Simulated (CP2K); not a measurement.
Worked example: self-consistent single point of Ge (R-3m, 2 atoms in the cell) in CP2K.

Computed with PBE, GPW, DZVP-MOLOPT-SR-GTH basis, GTH-PBE potentials (GTH_POTENTIALS) run with CP2K.

```
CELL_PARAMETERS angstrom
      4.02081     0.00000     0.00000
      2.01041     3.48213     0.00000
      2.01041     1.16071     3.28298
ATOMIC_POSITIONS crystal
  Ge 0.00508 0.00508 0.00508
  Ge 0.25000 0.25000 0.25000
```

Reference input (self-consistent single point, DFT PBE, GPW, DZVP-MOLOPT-SR-GTH basis, GTH-PBE potentials (GTH_POTENTIALS)): CUTOFF = 400 Ry; REL_CUTOFF = 50 Ry; SMEAR/METHOD = FERMI_DIRAC; ELECTRONIC_TEMPERATURE = 116.05 K; KPOINTS/SCHEME = MONKHORST-PACK 7 7 7; XC_FUNCTIONAL = PBE; Ge/BASIS_SET = DZVP-MOLOPT-SR-GTH; Ge/POTENTIAL = GTH-PBE-q4; METHOD = GPW; EPS_DEFAULT = 1e-10; NGRIDS = 5; SCF_GUESS = ATOMIC. This run's input differs from it in these lines:

```diff
@@ -36,3 +36,3 @@
         METHOD FERMI_DIRAC
-        ELECTRONIC_TEMPERATURE [K] 116.05
+        ELECTRONIC_TEMPERATURE [K] 3481.36
       &END SMEAR
@@ -40,3 +40,3 @@
     &KPOINTS
-      SCHEME MONKHORST-PACK 7 7 7
+      SCHEME MONKHORST-PACK 9 9 9
     &END KPOINTS
```

The program printed (abridged):

```
 SCF WAVEFUNCTION OPTIMIZATION

  Step     Update method      Time    Convergence         Total energy    Change
     1 NoMix/Diag. 0.30E+00      -     0.49534285        -7.9110818131 -7.91E+00
     2 Broy./Diag. 0.30E+00      -     0.00349810        -7.8234435702  8.76E-02
     3 Broy./Diag. 0.30E+00      -     0.01059671        -7.8022224160  2.12E-02
     4 Broy./Diag. 0.30E+00      -     0.00193436        -7.8375241413 -3.53E-02
     5 Broy./Diag. 0.30E+00      -     0.00275380        -7.8543460253 -1.68E-02
     6 Broy./Diag. 0.30E+00      -     0.00012154        -7.8567637039 -2.42E-03
     7 Broy./Diag. 0.30E+00      -     0.00004036        -7.8575094758 -7.46E-04
     8 Broy./Diag. 0.30E+00      -     0.00000218        -7.8575740053 -6.45E-05
     9 Broy./Diag. 0.30E+00      -     0.00000195        -7.8576124438 -3.84E-05
    10 Broy./Diag. 0.30E+00      -     0.00000009        -7.8576191316 -6.69E-06
  *** SCF run converged in    10 steps ***

  Overlap energy of the core charge distribution:               0.00000001708707
  Self energy of the core charge distribution:                -16.71672840141500
  Core Hamiltonian energy:                                      3.98270078559056
  Hartree energy:                                               7.22433247013944
  Exchange-correlation energy:                                 -2.34504186078640
  Electronic entropic energy:                                  -0.00288214415722
  Fermi energy:                                                 0.16672765695545

  Total energy:                                                -7.85761913157955
  Total energy (extrapolated to T->0):                         -7.85617805950094

   [... lines left out ...]

 STRESS| Analytical stress tensor [bar]
 STRESS|                        x                   y                   z
 STRESS|      x        4.58095033667E+04   1.11440777095E+04   7.87989788035E+03
 STRESS|      y        1.11440777095E+04   3.29414818671E+04   4.54956351235E+03
 STRESS|      z        7.87989788035E+03   4.54956351235E+03   2.97243786742E+04
 STRESS| 1/3 Trace                                             3.61584546360E+04
```

The run converged in 10 iterations. Against the reference run the free energy drops by 21.4 meV/atom, the pressure goes from 3.45 to 3.62 GPa and the largest force goes from 0.580 to 0.556 eV/Å.

The starting cell has typed, rounded lattice constants, without a prior relaxation at this level. Its lattice was rescaled by up to half a per cent. One atom was moved a little off its site on purpose. Values carry the incompleteness of an atom-centred basis. With a pressure of about 4 GPa the cell is away from its equilibrium volume at this level.
